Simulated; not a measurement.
## Response to strain in K3Sb

The parent structure is K₃Sb (space group P6_3/mmc, No. 194).

```yaml
crystal:
  lattice:
    - [6.01479, 0.00000, 0.00000]
    - [-3.00740, 5.20897, 0.00000]
    - [0.00000, 0.00000, 10.67683]
  atoms:
    - { symbol: Sb, position: [0.33333, 0.66667, 0.25000] }
    - { symbol: Sb, position: [0.66667, 0.33333, 0.75000] }
    - { symbol: K, position: [0.00000, 0.00000, 0.25000] }
    - { symbol: K, position: [0.00000, 0.00000, 0.75000] }
    - { symbol: K, position: [0.33333, 0.66667, 0.58169] }
    - { symbol: K, position: [0.66667, 0.33333, 0.08169] }
    - { symbol: K, position: [0.33333, 0.66667, 0.91831] }
    - { symbol: K, position: [0.66667, 0.33333, 0.41831] }
```

Strains are applied to the cell and any free atomic positions relax.

Calculations: Kohn–Sham DFT with the PBEsol functional, run with PAW and 420 eV plane waves, without spin-orbit coupling.

Notes on the quantities. energy relative to the base: free energy F.

| isotropic strain (%) | energy relative to the base (meV/atom) |
|---|---|
| -3 | 15.2 |
| -2.25 | ? |
| -1.5 | 3.6 |
| -0.75 | 0.9 |
| 0 | 0.0 |

### Question
Fit ΔE = Aε² + Bε³ (ε in %) to the rows shown and predict the withheld row.

### Answer
Least squares on the printed values gives A = 1.52 and B = -0.057 meV/atom (largest residual 0.0 meV/atom); this predicts 8.3 meV/atom, and the run gives 8.3 meV/atom, in agreement.

Stability against distortions was not tested.
